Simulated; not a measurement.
Cell and atoms of liquid or glassy (it is in mid-quench) Hf₁₀Si₁₀O₄₀: The frame is taken from the quench, at a set temperature of 1485 K (the ramp that ends there ran at a mean of 1976 K), run with the CHGNet potential and a short-range wall. O atoms were pushed apart under 1.9 Å during the dynamics, to hinder bonds among them. The volume is set by the preparation, not predicted. It is a model cell: composition and starting density were chosen by hand, and all elements were melted together. The stretch lasted under a few ps.

```
HfO4Si
1.0
    9.29487     0.00000     0.00000
    0.00000     9.29487     0.00000
    0.00000     0.00000     9.29487
Hf Si O
10 10 40
Direct
  0.14565   0.85383   0.35051
  0.74842   0.15345   0.93125
  0.85567   0.52206   0.09118
  0.66367   0.59696   0.74220
  0.01711   0.43102   0.77709
  0.83751   0.90660   0.17245
  0.56192   0.80425   0.41051
  0.36561   0.41893   0.56386
  0.30027   0.74821   0.74052
  0.10750   0.07063   0.72893
  0.14358   0.41915   0.25155
  0.32372   0.05624   0.52196
  0.13673   0.11225   0.10920
  0.69256   0.23884   0.27044
  0.47478   0.05890   0.13667
  0.02870   0.71674   0.91048
  0.60127   0.74272   0.01932
  0.74859   0.28997   0.59825
  0.37412   0.59205   0.20936
  0.85703   0.84120   0.52018
  0.74537   0.15993   0.72953
  0.89252   0.32546   0.94081
  0.72945   0.26096   0.43141
  0.06914   0.55086   0.94014
  0.29132   0.45781   0.15168
  0.46742   0.60110   0.34966
  0.28815   0.98158   0.67700
  0.17407   0.81610   0.89821
  0.58674   0.40880   0.62042
  0.71357   0.69210   0.17704
  0.68441   0.53772   0.93122
  0.92451   0.96384   0.63511
  0.30475   0.07325   0.15996
  0.61363   0.79969   0.85015
  0.93759   0.72986   0.05310
  0.26693   0.72458   0.23115
  0.52500   0.15064   0.98195
  0.22426   0.42066   0.40526
  0.40762   0.21072   0.55222
  0.19911   0.73413   0.57157
  0.03373   0.97111   0.20692
  0.79109   0.12389   0.15768
  0.73071   0.37679   0.18688
  0.11250   0.25362   0.20203
  0.26864   0.52556   0.72291
  0.44659   0.96733   0.44610
  0.12330   0.09286   0.94828
  0.54589   0.15501   0.25338
  0.85049   0.42007   0.65819
  0.98681   0.76374   0.43377
  0.98894   0.51625   0.26468
  0.55111   0.89585   0.16758
  0.70665   0.74599   0.55865
  0.47820   0.69110   0.62554
  0.16090   0.05518   0.43810
  0.91108   0.66852   0.76727
  0.81017   0.96905   0.97717
  0.75307   0.93236   0.37941
  0.11613   0.25088   0.65843
  0.46466   0.63519   0.05797
```

Method: PBE (plane waves to 420 eV, PAW). Sampling: the zone centre alone; Fermi-Dirac width 0.1 eV; no spin polarisation.

Task: What static pressure (without the ions' kinetic part) does the frame have on this sampling and cutoff?

Result: 4.27 GPa

Task: Give the DFT forces beside those of the CHGNet potential, and the mean absolute difference of the components.

Result: 
```
atom     Fx     Fy     Fz  Fx CHGNet  Fy CHGNet  Fz CHGNet
----  -----  -----  -----  ---------  ---------  ---------
Hf1    2.98  -1.30   1.12       2.83      -1.18       0.89
Hf2   -2.87   1.83   3.38      -2.22       1.74       3.37
Hf3   -0.73  -1.34   0.20      -0.73      -1.08       0.27
Hf4    0.63   1.89  -3.77       0.20       1.53      -3.88
Hf5    1.99  -0.65   0.28       2.09      -0.76       0.29
Hf6   -1.92  -0.66  -0.12      -1.61      -0.84      -0.12
Hf7    0.12  -3.16  -0.78      -0.20      -2.57      -0.72
Hf8    0.45   1.50  -0.61       0.28       1.39      -0.69
Hf9    2.25  -1.88  -3.09       1.89      -1.69      -3.32
Hf10  -3.85  -4.01   1.50      -3.29      -3.29       1.39
Si11  -0.29   0.36   0.61      -0.34       0.25       0.51
Si12   0.15   3.49  -0.77      -0.07       3.34      -0.89
Si13   1.40  -1.16   4.85       1.49      -1.33       4.78
Si14   1.68  -2.88  -3.42       1.35      -2.64      -3.41
Si15   0.69   0.92  -4.04       0.32       0.72      -3.83
Si16  -0.97   0.38  -2.11      -0.94       0.25      -2.33
Si17  -0.78  -1.87   2.30      -1.21      -1.52       2.25
Si18  -4.02   0.52   2.68      -4.04       0.21       3.04
Si19   1.34   2.33  -2.79       1.65       2.36      -2.74
Si20  -0.73   2.51   1.05      -0.72       2.18       0.66
O21    0.00   2.34  -5.58      -0.16       2.45      -5.64
O22    1.36   1.20  -0.95       1.15       1.10      -0.82
O23    1.55  -0.44   2.98       1.65      -0.55       2.73
O24    1.05  -1.73   1.68       1.04      -1.88       1.50
O25   -2.46  -2.00  -0.37      -2.59      -2.08      -0.35
O26    2.00  -0.21   2.19       2.01      -0.31       2.29
O27    1.31  -0.18   1.16       1.19      -0.51       1.11
O28   -2.52  -0.09   0.48      -2.20      -0.01       0.21
O29    1.55  -0.16   0.73       1.80       0.04       0.89
O30   -0.22   1.26  -1.71      -0.09       1.27      -1.75
O31    0.60  -0.03   2.03       0.54       0.27       2.07
O32    0.60  -0.99  -0.58       0.57      -0.98      -0.54
O33   -1.24  -1.27  -0.21      -1.10      -1.40      -0.20
O34   -0.83  -0.98   2.28      -0.41      -1.12       2.46
O35   -0.56   2.10   1.53      -0.89       1.93       1.73
O36   -1.90   2.09   0.69      -2.32       2.26       0.76
O37    0.84  -2.02   1.04       0.80      -1.85       0.93
O38   -0.10   0.02   1.25       0.22       0.09       1.31
O39   -1.66  -0.91   0.08      -1.87      -0.86       0.25
O40   -0.26   1.79  -1.67      -0.31       2.00      -1.09
O41    2.43   1.89  -1.78       2.30       1.88      -1.80
O42   -0.38   1.52   3.14      -0.27       1.39       2.67
O43   -0.44   2.73  -0.86      -0.13       2.84      -0.96
O44   -1.41   0.44  -0.48      -1.57       0.71      -0.40
O45   -1.08  -1.90   1.01      -0.94      -2.15       1.09
O46   -0.51  -1.02  -0.63      -0.24      -1.29      -0.45
O47   -1.11   0.40  -3.97      -1.10       0.29      -4.10
O48   -0.69   1.91   3.09      -0.55       1.82       3.00
O49   -1.43   0.00  -1.98      -1.31      -0.05      -1.88
O50   -3.28  -0.62  -0.56      -3.43      -0.45      -0.28
O51    2.26  -1.67  -1.35       2.19      -1.63      -1.45
O52   -0.28  -0.18  -1.70      -0.04      -0.47      -1.92
O53    3.66   0.31   0.33       3.79       0.24       0.34
O54    0.42  -0.60   0.26       0.36      -0.45       0.54
O55    2.65  -0.58   1.67       2.44      -0.76       1.63
O56    1.31  -0.04   0.78       1.37       0.41       0.77
O57    0.94  -2.85  -2.47       0.65      -2.35      -2.06
O58    0.80  -1.33   1.71       1.00      -1.38       1.66
O59   -0.45   3.95   0.60      -0.40       3.60       0.61
O60   -0.04   1.06  -0.35       0.09       0.85      -0.40
```
(forces in eV/Å)
Mean absolute difference 0.169 eV/Å against an r.m.s. DFT component of 1.80 eV/Å.
